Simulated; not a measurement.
We look at the energy of the reaction as written. Reaction: 2 Se (P3₁21) + Mo (bcc) → cell A. Negative: the products are lower in energy.

Cell A: a layer of MoSe2 (P6₃/mmc), 3 atoms, hexagonal cell of 3.28 Å (9.3 Å²), symmetry P-6m2 within 0.02 Å, 3.4 Å thick under 16 Å of vacuum, in-plane vectors held at the crystal's; planes from bottom to top: Se | Mo | Se; all atoms within 0.5 Å of the crystal's sites, in a cell too small to show a reconstruction; spin state with PBE: run without spin, k-point mesh 10×10×1.
```
CELL_PARAMETERS angstrom
      3.27702     0.00000     0.00000
     -1.63851     2.83798     0.00000
      0.00000     0.00000    19.11036
ATOMIC_POSITIONS crystal
  Se 0.33333 0.66667 0.41226
  Mo 0.66667 0.33333 0.50000
  Se 0.33333 0.66667 0.58774
```

Reference: Se (P3₁21), 3 atoms in the cell, k-point mesh 12×12×8 on the run's own vectors. Conventional cell: a = 4.0658 Å, b = 4.0658 Å, c = 5.1300 Å, α = 90.00°, β = 90.00°, γ = 120.00°.

Reference: Mo (bcc, Im-3m), 1 atom in the cell; spin state with PBE: run without spin, k-point mesh 26×26×26 on the run's own vectors. Conventional cell: a = 3.1308 Å, b = 3.1308 Å, c = 3.1308 Å, α = 90.00°, β = 90.00°, γ = 90.00°.

Plane-wave PAW calculations with the program, its PAW set soft_1, cutoff 420 eV, 500 eV for r2SCAN. The structures are at rest with PBE+D3(BJ), within the held lattices; other levels are single points on them. HSE06 runs on coarser k-point meshes, mended by the PBE difference between the two meshes. Some cells are metallic or hold partly filled levels, where a hybrid on a coarse mesh is less sure. Neutral cells; Fermi-Dirac smearing of at most 0.10 eV in the solids, energies taken to zero width. The lattices are those relaxed with PBE+D3(BJ), so at other levels the solids can be strained, which adds to the spread. A dispersion term (D3(BJ), or D4 for r2SCAN) was computed beside these levels and is taken off wherever the name lacks it. Space groups of crystals are read within 0.01 Å. No zero-point or thermal terms. No Hubbard U is applied.

Estimate the value that PBE+D3(BJ) returns for this input.

-1.71 eV, for 2 Se (P3₁21) + Mo (bcc) → cell A.

List the value at the remaining levels and say how far they part.


```tsv
Level	value (eV)	less PBE+D3(BJ)
PBE	-2.10	-0.39
r2SCAN	-2.28	-0.57
r2SCAN+D4	-2.13	-0.42
HSE06	-2.40	-0.69
```

The levels shown span 0.69 eV, from HSE06 (-2.40) to PBE+D3(BJ) (-1.71).
